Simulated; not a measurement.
Start of a relaxation of (BeS)3/(ZnO)15 zinc blende (111) superlattice on BeS (ZnO held in this type, which need not be the stable form):

```yaml
crystal:
  lattice:
    - [3.44789, 0.00000, 0.00000]
    - [-1.72395, 2.98596, 0.00000]
    - [0.00000, 0.00000, 47.13573]
  atoms:
    - { symbol: Be, position: [0.00000, 0.00000, 0.00000] }
    - { symbol: S, position: [0.00000, 0.00000, 0.04479] }
    - { symbol: Be, position: [0.33333, 0.66667, 0.05973] }
    - { symbol: S, position: [0.33333, 0.66667, 0.10452] }
    - { symbol: Be, position: [0.66667, 0.33333, 0.11945] }
    - { symbol: S, position: [0.66667, 0.33333, 0.16424] }
    - { symbol: Zn, position: [0.00000, 0.00000, 0.17855] }
    - { symbol: O, position: [0.00000, 0.00000, 0.21959] }
    - { symbol: Zn, position: [0.33333, 0.66667, 0.23327] }
    - { symbol: O, position: [0.33333, 0.66667, 0.27431] }
    - { symbol: Zn, position: [0.66667, 0.33333, 0.28799] }
    - { symbol: O, position: [0.66667, 0.33333, 0.32903] }
    - { symbol: Zn, position: [0.00000, 0.00000, 0.34272] }
    - { symbol: O, position: [0.00000, 0.00000, 0.38376] }
    - { symbol: Zn, position: [0.33333, 0.66667, 0.39744] }
    - { symbol: O, position: [0.33333, 0.66667, 0.43848] }
    - { symbol: Zn, position: [0.66667, 0.33333, 0.45216] }
    - { symbol: O, position: [0.66667, 0.33333, 0.49320] }
    - { symbol: Zn, position: [0.00000, 0.00000, 0.50688] }
    - { symbol: O, position: [0.00000, 0.00000, 0.54792] }
    - { symbol: Zn, position: [0.33333, 0.66667, 0.56160] }
    - { symbol: O, position: [0.33333, 0.66667, 0.60264] }
    - { symbol: Zn, position: [0.66667, 0.33333, 0.61632] }
    - { symbol: O, position: [0.66667, 0.33333, 0.65736] }
    - { symbol: Zn, position: [0.00000, 0.00000, 0.67104] }
    - { symbol: O, position: [0.00000, 0.00000, 0.71209] }
    - { symbol: Zn, position: [0.33333, 0.66667, 0.72577] }
    - { symbol: O, position: [0.33333, 0.66667, 0.76681] }
    - { symbol: Zn, position: [0.66667, 0.33333, 0.78049] }
    - { symbol: O, position: [0.66667, 0.33333, 0.82153] }
    - { symbol: Zn, position: [0.00000, 0.00000, 0.83521] }
    - { symbol: O, position: [0.00000, 0.00000, 0.87625] }
    - { symbol: Zn, position: [0.33333, 0.66667, 0.88993] }
    - { symbol: O, position: [0.33333, 0.66667, 0.93097] }
    - { symbol: Zn, position: [0.66667, 0.33333, 0.94465] }
    - { symbol: O, position: [0.66667, 0.33333, 0.98569] }
```

Level of theory: PBE (plane waves to 420 eV, PAW). Spin–orbit coupling is left out. Its k-point mesh 9×9×1, Fermi–Dirac width 0.01 eV.

Held fixed: cell quantities a, b, angles; free forces relaxed under 0.02 eV/Å.

Question: What does it relax into, and how much energy is released?

Answer: The energy falls by 1.035 eV, and the end has space group P3m1, which the start had and the run cannot lower.

```yaml
crystal:
  lattice:
    - [3.44789, 0.00000, 0.00000]
    - [-1.72395, 2.98596, 0.00000]
    - [0.00000, 0.00000, 47.02675]
  atoms:
    - { symbol: Be, position: [0.00000, 0.00000, 0.99446] }
    - { symbol: S, position: [0.00000, 0.00000, 0.03901] }
    - { symbol: Be, position: [0.33333, 0.66667, 0.05362] }
    - { symbol: S, position: [0.33333, 0.66667, 0.09881] }
    - { symbol: Be, position: [0.66667, 0.33333, 0.11346] }
    - { symbol: S, position: [0.66667, 0.33333, 0.15835] }
    - { symbol: Zn, position: [0.00000, 0.00000, 0.18070] }
    - { symbol: O, position: [0.00000, 0.00000, 0.22279] }
    - { symbol: Zn, position: [0.33333, 0.66667, 0.23514] }
    - { symbol: O, position: [0.33333, 0.66667, 0.27742] }
    - { symbol: Zn, position: [0.66667, 0.33333, 0.28971] }
    - { symbol: O, position: [0.66667, 0.33333, 0.33206] }
    - { symbol: Zn, position: [0.00000, 0.00000, 0.34424] }
    - { symbol: O, position: [0.00000, 0.00000, 0.38664] }
    - { symbol: Zn, position: [0.33333, 0.66667, 0.39875] }
    - { symbol: O, position: [0.33333, 0.66667, 0.44119] }
    - { symbol: Zn, position: [0.66667, 0.33333, 0.45324] }
    - { symbol: O, position: [0.66667, 0.33333, 0.49572] }
    - { symbol: Zn, position: [0.00000, 0.00000, 0.50771] }
    - { symbol: O, position: [0.00000, 0.00000, 0.55023] }
    - { symbol: Zn, position: [0.33333, 0.66667, 0.56217] }
    - { symbol: O, position: [0.33333, 0.66667, 0.60471] }
    - { symbol: Zn, position: [0.66667, 0.33333, 0.61660] }
    - { symbol: O, position: [0.66667, 0.33333, 0.65918] }
    - { symbol: Zn, position: [0.00000, 0.00000, 0.67102] }
    - { symbol: O, position: [0.00000, 0.00000, 0.71363] }
    - { symbol: Zn, position: [0.33333, 0.66667, 0.72543] }
    - { symbol: O, position: [0.33333, 0.66667, 0.76807] }
    - { symbol: Zn, position: [0.66667, 0.33333, 0.77983] }
    - { symbol: O, position: [0.66667, 0.33333, 0.82249] }
    - { symbol: Zn, position: [0.00000, 0.00000, 0.83422] }
    - { symbol: O, position: [0.00000, 0.00000, 0.87691] }
    - { symbol: Zn, position: [0.33333, 0.66667, 0.88859] }
    - { symbol: O, position: [0.33333, 0.66667, 0.93130] }
    - { symbol: Zn, position: [0.66667, 0.33333, 0.94309] }
    - { symbol: O, position: [0.66667, 0.33333, 0.98590] }
```
